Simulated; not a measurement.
ZnSe in the zinc blende type, held in plane at the (110) lattices named and relaxed along the normal. Left out are strains over 5 % and unequal in-plane strains.

Levels used, each named beside its values: PBE (plane waves to 420 eV, PAW); r2SCAN (plane waves to 500 eV, PAW); PBE with spin-orbit coupling (plane waves to 420 eV, PAW); HSE06 (plane waves to 420 eV, PAW); HSE06 with spin-orbit coupling (plane waves to 420 eV, PAW). Geometries and values that name no level are of the first. Values not marked SOC have no spin–orbit coupling. HSE06 ran on meshes of its own (5×4×5, 4×3×4); its edges and gaps are taken over the mesh and over extra points off it, mostly where PBE has its edges.

```tsv
in-plane lattice of	in-plane strain (%)	strain along the normal (%)
Si	-4.560	3.84
AlP	-3.910	3.20
GaAs -2 %	-1.750	1.38
BeTe	-1.200	0.90
MgS	-0.6000	0.45
AlAs	-0.06000	0.06
CdS	3.370	-2.11
InP	3.970	withheld
HgS	4.530	-2.64
```

Task: Fit y = a + b x to the rows shown by least squares, with x the second column and y the third, and predict the withheld row.

Result: The fit gives a = 0.264 and b = -0.711, with a root-mean-square miss of 0.229 on the rows shown. At x = 3.970 it predicts -2.56; the run gives -2.37, a miss of -0.19.
